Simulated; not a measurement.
Base system: PbSe in the rock salt structure (space group Fm-3m, No. 225).

```xyz
2
Lattice="0.0000 3.1089 3.1089 3.1089 0.0000 3.1089 3.1089 3.1089 0.0000" Properties=species:S:1:pos:R:3 pbc="T T T"
Pb     0.0000     0.0000     0.0000
Se     3.1089     3.1089     3.1089
```

Cartesian axes are those of the cell as printed.

Level of theory: PBE, without spin-orbit coupling.

For the base:

| Quantity | Result |
|---|---|
| Band gap | 0.43 eV |
| Hole mass | 0.18 mₑ along k, 0.11 mₑ across (at L) |

The change: a pure shear with ε_xy = ε_yx = 0.0114, atoms relaxed at fixed cell.

Q: Estimate the effect on the stress, band gap and hole mass.

A: The stress (xx, yy, zz, yz, xz, xy; compression positive) comes out as (-0.01, -0.01, -0.02, 0.00, 0.00, -0.39) GPa; the band gap shrinks by 0.10 eV (0.43 eV → 0.33 eV); the hole mass changes from 0.18 mₑ along k, 0.11 mₑ across (at L) to 0.17 mₑ along k, 0.12 mₑ across (at L).

With Pb present, leaving out spin-orbit coupling can change the band edges. The cells carry an imposed strain or load. Masses are band curvatures over ±0.01 Å⁻¹ around the edge. Along k means along the line from Γ to the band edge. Whether these cells are dynamically stable was not tested.
